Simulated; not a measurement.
## NaCl: response to strain

The parent structure is NaCl in the rock salt structure (space group Fm-3m, No. 225; a = 5.696 Å). Axes: x, y, z lie along the cube axes.

Strains are applied to the cell and any free atomic positions relax; under biaxial strain the out-of-plane vector relaxes too; under stress the whole cell relaxes.

Levels (PAW): PBE (420 eV, spin-orbit coupling left out); r2SCAN (500 eV, spin-orbit coupling left out).

The base cell above is that of PBE; each level relaxes its own structures.

| case | band gap, PBE | band gap, r2SCAN |
|---|---|---|
| biaxial strain −4.78 %, plane normal [001], relaxed out of plane | 5.25 eV | 6.30 eV |
| biaxial strain −2.54 %, plane normal [001], relaxed out of plane | 5.12 eV | 6.14 eV |
| biaxial strain +0.52 %, plane normal [001], relaxed out of plane | 4.97 eV | 5.93 eV |
| biaxial strain +0.99 %, plane normal [001], relaxed out of plane | 4.94 eV | 5.90 eV |
| biaxial strain +3.98 %, plane normal [001], relaxed out of plane | 4.77 eV | 5.70 eV |
| biaxial strain −1.69 %, plane normal [111], relaxed out of plane | 5.03 eV | 6.01 eV |
| isotropic strain +1.82 % | 4.80 eV | 5.75 eV |
| strain tensor (xx, yy, zz, yz, xz, xy) = (−0.50, −0.09, −0.04, +1.01, +0.12, +0.80) % | 4.97 eV | 5.95 eV |
| tensor shear ε_xy = −2.47 % | 4.89 eV | 5.86 eV |
| strain tensor (xx, yy, zz, yz, xz, xy) = (−1.18, +1.18, +0.23, −1.07, +0.38, −0.26) % | 4.94 eV | 5.91 eV |
| uniaxial stress, 0.5 GPa compression along z | 5.02 eV | 5.99 eV |
| uniaxial stress, 2 GPa compression along z | 5.06 eV | 6.04 eV |

PBE lies below r2SCAN in every row, by 0.93 eV to 1.04 eV. Near ties aside, they put the cases in the same order.

Beyond what the load breaks, stability against distortions was not tested.
